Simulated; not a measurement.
The reference is SrTiO$_{3}$ in the cubic perovskite structure (space group Pm-3m, No. 221).

```yaml
crystal:
  lattice:
    - [3.93642, 0.00000, 0.00000]
    - [0.00000, 3.93642, 0.00000]
    - [0.00000, 0.00000, 3.93642]
  atoms:
    - { symbol: Sr, position: [0.00000, 0.00000, 0.00000] }
    - { symbol: Ti, position: [0.50000, 0.50000, 0.50000] }
    - { symbol: O, position: [0.50000, 0.00000, 0.50000] }
    - { symbol: O, position: [0.00000, 0.50000, 0.50000] }
    - { symbol: O, position: [0.50000, 0.50000, 0.00000] }
```

Cartesian axes are those of the cell as printed.

Method: plane-wave PAW DFT at the PBE level (unnamed code 420 eV), without spin-orbit coupling.

Base values:

| Item | Result |
|---|---|
| Pressure | 0.01 GPa |

Now apply this change: biaxial strain −2.40 %, plane normal [001], relaxed out of plane (Cartesian); in-plane vectors clamped, the third vector and the atoms free.

Problem. Estimate the effect on the ratio −ε⊥/ε∥.

Solution. The ratio −ε⊥/ε∥ is 0.68.

Problem. What happens to the pressure?

Solution. The pressure (mean of the normal stresses, compression positive) grows by 6.388 GPa to 6.39 GPa.

Stability against distortions was not tested. The final runs are not spin-polarised. Many cubic perovskites are stable only at high temperature; tilts and polar distortions were not tested.
